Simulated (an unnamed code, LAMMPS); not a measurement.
Ge well of 12 atomic layers along [001] in random Si0.3Ge0.7, interfaces graded over 8 layers

Cell 17.02 × 17.02 × 51.64 Å, Si113Ge535, 648 atoms. Prepared with LAMMPS with Tersoff's 1989 multicomponent potential (SiCGe.tersoff): minimisation of the atomic positions in this fixed cell, in which the potential is under 3.0 GPa of tension (its own equilibrium cell is smaller). 

That structure was relaxed on in the same fixed cell with the unnamed code with PBE, support functions at accuracy medium on the grid of 370 eV. Basis: localised support functions (accuracy medium) on a full density matrix. k-points: zone centre alone; occupations: Fermi-Dirac, 0.010 eV; spin polarisation not allowed. No spin-orbit coupling.

**Question.** What does DFT change in the classical structure?

**Answer.** The energy falls by 0.5 meV an atom over 3 steps; atoms move by 0.022 Å root mean square, 0.05 Å at most.
```csv
quantity,classical minimum,after DFT steps
4-fold atoms (%),100.0,100.0
spread of bond angles (°),0.9,1.1
```
